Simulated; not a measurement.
Functionals compared on a Mo slab with (100) faces (9 atoms a cell, 9 planes), at the in-plane lattice given, in the program (plane waves, PAW). The structure was relaxed with PBE; the other rows are single points on it. Cutoff 420 eV (500 eV for r2SCAN).

End structure:

```xyz
9
Lattice="3.1500 0.0000 0.0000 0.0000 3.1500 0.0000 0.0000 0.0000 30.0000" Properties=species:S:1:pos:R:3 pbc="T T T"
Mo     0.0000     0.0000     8.1101
Mo     1.5750     1.5750     9.5092
Mo     0.0000     0.0000    11.1392
Mo     1.5750     1.5750    12.7146
Mo     0.0000     0.0000    14.3000
Mo     1.5750     1.5750    15.8854
Mo     0.0000     0.0000    17.4608
Mo     1.5750     1.5750    19.0908
Mo     0.0000     0.0000    20.4899
```

Set-up: 9 atoms; mesh 9x9x1; 0.1 eV smearing; dipole correction on; all atoms relaxed; start symmetry kept, larger cells not searched; no spin, no spin-orbit, no U. These notes are the PBE run's.

```json
[
 {"functional": "PBE", "work function of the top face (eV)": "3.89", "rough cost of the single point": "–"},
 {"functional": "r2SCAN", "work function of the top face (eV)": "3.82", "rough cost of the single point": "roughly 70 core-seconds"}
]
```

The program is a first-principles code.
